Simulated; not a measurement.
## Response to strain in Ni3Pb2S2

The parent structure is Ni3Pb2S2 (space group R-3m, No. 166; non-magnetic).

```xyz
7
Lattice="2.7786 1.6042 4.5027 -2.7786 1.6042 4.5027 0.0000 -3.2085 4.5027" Properties=species:S:1:pos:R:3 pbc="T T T"
Ni     0.0000    -1.6042     2.2514
Ni     1.3893     0.8021     2.2514
Ni    -1.3893     0.8021     2.2514
Pb     0.0000     0.0000     6.7541
Pb     0.0000     0.0000     0.0000
S      0.0000     0.0000     9.8081
S      0.0000     0.0000     3.7001
```

Cartesian axes are those of the cell as printed.

Strains are applied to the cell and any free atomic positions relax.

The values are results of PBEsol (PAW, no SOC), not measurements.

Candidates:
(a) uniaxial strain ε_xx = −3.80 %
(b) isotropic strain −0.78 %
(c) uniaxial strain ε_xx = −4.05 %
(d) uniaxial strain ε_xx = −0.76 %

Notes on the quantities. energy relative to the base: free energy F.

Task: Order them by energy relative to the base, highest first.

Result: (c) uniaxial strain ε_xx = −4.05 % (+10 meV/atom), (a) uniaxial strain ε_xx = −3.80 % (+8.9 meV/atom), (b) isotropic strain −0.78 % (+2.2 meV/atom), (d) uniaxial strain ε_xx = −0.76 % (+0.3 meV/atom)

Whether these cells are dynamically stable was not tested. Starting moments died away, wholly or in part, for the base; another magnetic solution may exist. The final runs are not spin-polarised.
